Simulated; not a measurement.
```
CELL_PARAMETERS angstrom
     13.07241     0.00000     0.00000
     -6.53621    11.31601     0.00216
      0.00000    -2.51275    10.05277
ATOMIC_POSITIONS crystal
  Bi 0.13765 0.26804 0.19506
  Bi 0.12983 0.60131 0.19521
  Bi 0.13453 0.92777 0.18779
  Bi 0.45999 0.26102 0.18753
  Bi 0.46331 0.59370 0.19469
  Bi 0.46335 0.93464 0.19494
  Bi 0.80062 0.26746 0.20235
  Bi 0.80509 0.60129 0.19492
  Bi 0.80028 0.93408 0.20222
  Bi 0.20380 0.39871 0.80508
  Bi 0.19897 0.73898 0.81247
  Bi 0.20676 0.07223 0.81221
  Bi 0.52852 0.39869 0.80479
  Bi 0.53316 0.73254 0.79765
  Bi 0.52871 0.06536 0.80506
  Bi 0.86962 0.40630 0.80531
  Bi 0.86961 0.73196 0.80494
  Bi 0.86621 0.06592 0.79778
  Te 0.99819 0.00000 0.00000
  Te 0.99917 0.33238 0.99996
  Se 0.99926 0.66595 0.00001
  Se 0.33408 0.00000 0.00000
  Se 0.33331 0.33405 0.99999
  Te 0.33420 0.66670 0.00001
  Te 0.66751 0.00000 0.00000
  Te 0.66750 0.33330 0.99999
  Te 0.66678 0.66762 0.00004
  Te 0.07450 0.13845 0.63183
  Te 0.07565 0.47835 0.63655
  Te 0.07409 0.81272 0.63422
  Te 0.40193 0.13935 0.62931
  Te 0.40224 0.47102 0.62546
  Te 0.39736 0.80509 0.63184
  Te 0.73420 0.14344 0.63273
  Te 0.73259 0.47167 0.63159
  Te 0.73919 0.80340 0.62789
  Te 0.26092 0.52833 0.36841
  Te 0.26259 0.86065 0.37069
  Te 0.26137 0.18728 0.36578
  Te 0.59730 0.52165 0.36345
  Te 0.59076 0.85656 0.36727
  Te 0.59227 0.19491 0.36816
  Te 0.93121 0.52898 0.37454
  Te 0.93605 0.86155 0.36817
  Te 0.93579 0.19660 0.37211
```

The mixing enthalpy is taken against the end members in the tetradymite type, relaxed in the same cell and mesh.

Method: PBE+D3(BJ) (plane waves to 420 eV, PAW). No spin–orbit coupling; with elements this heavy it can move edges by tenths of an eV. Its k-point mesh 2×2×3, Fermi–Dirac width 0.01 eV.

Task: Give the composition and order of this alloy cell, and its volume, bond lengths, mixing enthalpy and gap.

Result: A 45-atom cell of Bi2(Te,Se)3 started in the tetradymite structure, site fractions Te 0.889, Se 0.111, all Se in the middle layer of the quintuple layer, short-range order +1.00 among the nearest mixed sites (0 is random, a negative value favours unlike neighbours; these nearest pairs lie across the van der Waals gap and are all Te–Te, so the value doesn't mean that Se has no Te neighbours within its own layer), space group C2 at the end.
| Property | Value |
|---|---|
| volume per atom | 33.05 Å³ |
| Bi–Te bonds | 3.125 Å on average, from 3.054 to 3.238 (90) |
| Bi–Se bonds | 3.133 Å on average, from 3.118 to 3.146 (18) |
| mixing enthalpy per site of the mixed sublattice | -1 meV |
| departure of the mean lattice parameter from Vegard's line | under 0.15 %, inside the noise of the relaxations |
| PBE gap over the mesh and listed points off it | 0.17 eV |
